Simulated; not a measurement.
```
CELL_PARAMETERS angstrom
      3.20406     0.00000     0.00000
     -1.60203     2.77480     0.00000
      0.00000     0.00000    35.67253
ATOMIC_POSITIONS crystal
  Hf 0.00000 0.00000 0.00044
  Hf 0.33333 0.66667 0.07181
  Hf 0.00000 0.00000 0.14286
  Hf 0.33333 0.66667 0.21391
  Hf 0.00000 0.00000 0.28527
  Hf 0.33333 0.66667 0.35685
  Hf 0.66667 0.33333 0.42886
  Hf 0.00000 0.00000 0.50044
  Hf 0.66667 0.33333 0.57181
  Hf 0.00000 0.00000 0.64286
  Hf 0.66667 0.33333 0.71391
  Hf 0.00000 0.00000 0.78527
  Hf 0.66667 0.33333 0.85685
  Hf 0.33333 0.66667 0.92886
```

The numbers are results of PBE (plane waves to 420 eV, PAW), not measurements. Spin–orbit coupling is left out. Its k-point mesh 27×27×3, Fermi–Dirac width 0.1 eV.

Question: This stack holds a planar fault. Which, and at what energy?

Answer: 2 × I2 fault in 2H of Hf, layers hhhhhcchhhhhcc; about 305 mJ/m² each.
